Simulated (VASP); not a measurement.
HfC: stress against strain

HfC (rock salt, Fm-3m, 12.546 Å³/atom and stress up to 0.09 GPa in the relaxed cell, cube axes along x, y and z) under a strain ε along a cube axis (axis z), the other axes held. PBE in VASP (plane waves, PAW), 600 eV, 16×16×16 Γ-centred mesh, Methfessel-Paxton smearing 0.10 eV; ions are relaxed, or left where forces stay under 0.02 eV/Å, within the symmetry of each cell. Stress is positive for a compressed cell.

Here s stands for strain and y for stress zz.

```
strain (%)  stress zz (GPa)
----------  ---------------
-3.00                     ?
-1.50                  7.99
-1.00                  5.14
-0.50                  2.45
0.00                  -0.09
0.50                  -2.50
1.00                  -4.80
1.50                  -6.99
```

### Question
Fit y against s with a straight line, and predict the withheld value at s = -3.00.

### Answer
Means: s 0, y 0.171. About the means, the sum of products is -34.885 and the sum of squares of s is 7.0000; the slope is their ratio. Least squares gives y = 0.171 - 4.9836·s. Residuals (row less fit): 0.344, -0.015, -0.213, -0.261, -0.179, 0.013, 0.314; standard error 0.269 (degrees of freedom: 5). The slope gives the elastic constant C11 = about 500 GPa. At the withheld row, y = 0.171 - 4.9836 × (-3.0) = 15.122 GPa. The calculation gives 17.72 GPa, 2.598 GPa above the prediction (10.5 % of the range of y with the withheld value included). The row lies outside the fitted rows, so this is an extrapolation. From the scatter of the fitted rows alone, a prediction at this place has a standard error of 0.420 GPa, so the miss is 6.2 times that.

A polynomial of degree 2 through the 12 other runs of the series gives 17.40 there, so most of the miss is curvature that the fit leaves out. In a metal these values are sensitive to mesh and smearing; energies are taken to zero smearing, stresses follow the free energy. Rows are the converged runs of the series near zero and its far end, less any whose ions stayed unrelaxed beside relaxed ones; series whose fitted rows scatter by over a few per cent of the range, as at a crossing or softening among them, aren't shown in this form. Most that stay on the fit to the last digits aren't either.
